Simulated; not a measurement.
Consider AlP in the zinc blende structure (space group F-43m, No. 216; a = 5.471 Å).

Modification: In takes the place of Al on all its sites, then cell and atoms are relaxed.

Levels (PAW): PBEsol (420 eV, no SOC); PBEsol+SOC (420 eV, noncollinear with spin-orbit coupling).

The geometry is relaxed with PBEsol.

```
Quantity                                    Value
----------------------------  -------------------
PBEsol band gap                           0.57 eV
PBEsol valence-band top at Γ  0.00, 0.00, 0.00 eV
PBEsol pressure                          0.0 kbar
```

Question: How does going to PBEsol+SOC change the band gap, valence-band top at Γ and pressure?

Answer: The band gap shrinks by 0.03 eV, from 0.57 eV to 0.54 eV; the valence-band top at Γ (three highest Kramers pairs, from the VBM) goes from 0.00, 0.00, 0.00 eV to 0.00, 0.00, -0.10 eV; the pressure goes from zero to -0.7 kbar. The threefold valence maximum splits by Δso ≈ 0.10 eV.

Single points use the geometry relaxed with PBEsol. The spin-orbit shifts are approximate. No phonon test of stability was made.
